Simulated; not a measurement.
Worked example: relaxation of the atoms of KLaS2 (R-3m, lowered to R3m at the start by moving the K atom; 4 atoms in the cell).

Computed with LDA (PW92), default PAW files made with PBE (plane waves).

The change in words: one atom moved by 0.15 angstrom; relax: default → atoms; relax.f_tol: default → 0.02 eV/Å. Reference geometry:
```xyz
4
Lattice="2.1392 1.2351 7.2794 -2.1392 1.2351 7.2794 0.0000 -2.4702 7.2794" Properties=species:S:1:pos:R:3 pbc="T T T"
K      0.0000     0.0000    10.9191
La     0.0000     0.0000     0.0000
S      0.0000     0.0000    16.0888
S      0.0000     0.0000     5.7494
```

Reference input (self-consistent single point, DFT, LDA (PW92), plane waves, default PAW files made with PBE): basis.ecutwfc = 420 eV; kpoints.mp_grid.grid = 7 7 7; hamiltonian.xc = lda; hamiltonian.pseudopotentials = {kind: paw} (the program's default PAW files); scf.occupations.method = fermi_dirac; scf.occupations.width = 0.02 eV. This run's input differs from it in these lines:

```diff
@@ -7,3 +7,3 @@
   atoms:
-    - { symbol: K, position_ang: [0.00000000, 0.00000000, 10.91908950] }
+    - { symbol: K, position_ang: [-0.00000000, 0.00000000, 11.06909595] }
     - { symbol: La, position_ang: [0.00000000, 0.00000000, 0.00000000] }
@@ -20,2 +20,4 @@
   occupations: { method: fermi_dirac, width: 0.02 }
+relax:
+  f_tol: 0.02
 output:
```

Log, with long lists cut:

```
   [... SCF lines of the steps left out ...]
relax step   1: F+E_penalty+E_count = -9319.15115370 eV  Δ(F+E_penalty+E_count) = +0.000e0 eV  max|allowed force component| = 3.514e-1 eV/Å  Δτ_max = 0.0000 Å  (6 SCF iters, dr2 threshold 1.00e-5 eV, accepted)
relax step   2: F+E_penalty+E_count = -9319.15464457 eV  Δ(F+E_penalty+E_count) = -3.491e-3 eV  max|allowed force component| = 6.437e-1 eV/Å  Δτ_max = 0.0915 Å  (5 SCF iters, dr2 threshold 7.72e-6 eV, accepted)
relax step   3: F+E_penalty+E_count = -9319.17871410 eV  Δ(F+E_penalty+E_count) = -2.407e-2 eV  max|allowed force component| = 9.733e-2 eV/Å  Δτ_max = 0.0466 Å  (4 SCF iters, dr2 threshold 2.59e-5 eV, accepted)
relax step   4: F+E_penalty+E_count = -9319.18335374 eV  Δ(F+E_penalty+E_count) = -4.640e-3 eV  max|allowed force component| = 4.329e-3 eV/Å  Δτ_max = 0.0442 Å  (5 SCF iters, dr2 threshold 5.92e-7 eV, accepted)
relax step   5: F+E_penalty+E_count = -9319.18335379 eV  Δ(F+E_penalty+E_count) = -5.328e-8 eV  max|allowed force component| = 4.337e-3 eV/Å  Δτ_max = 0.0000 Å  (3 SCF iters, accepted)
the relaxation is at rest under the 6 symmetry operations that the run kept from its start: a minimum is not shown …
Stability not checked: this state was not tested for a lower state beside it, because too few of the mixer's solves of this state at the end of the SCF gave a …
Free energy (F): -9319.183354 eV
Internal energy: -9319.183354 eV  (E = F + TS)
E sigma→0 (E₀):  -9319.183354 eV
Fermi energy:    6.179392 eV
--- Forces (eV/Å), atoms counted from 1 ---
  atom   1  K      0.00000000    -0.00000000    -0.00433495
  atom   2  La     0.00000000     0.00000000     0.00067688
   [... lines left out ...]
  atoms:
    - { symbol: K, position: [0.5017969832359407, 0.5017969832359407, 0.5017969832359407] }
    - { symbol: La, position: [0.0017072369320436714, 0.0017072369320436714, 0.0017072369320436708] }
    - { symbol: S, position: [0.7369939584854566, 0.7369939584854566, 0.7369939584854566] }
    - { symbol: S, position: [0.2663708212755371, 0.2663708212755371, 0.2663708212755371] }
```

The run converged.  The full log also holds: “iter 5 did not close the SCF: its close was put off for the readings that it lacked (scf_convergence_deferred on its scf_iter line)”.

Summary of the result:
- Free energy E − TS (on the zero of these files): -9319.1834 eV
- Top of the valence band (on the code's own zero): 4.90 eV
- Gap on the k-point mesh: 2.57 eV
- Pressure: -2.39 GPa
- Largest force (vector length): 0.004 eV/Å
- Relaxation steps: 5

The starting cell comes from a database of computed structures (which also holds hypothetical and non-ambient phases and stackings), without a prior relaxation at this level. Its lattice was rescaled by up to half a per cent. For this run, on top of that: one atom moved by 0.15 angstrom. The relaxation keeps the symmetry of its start, so its end need not be a minimum. The program's pressure includes its estimate of the finite-basis (Pulay) stress.

Cost on one core of a shared machine: roughly 40 s.

Keys are those of the program.
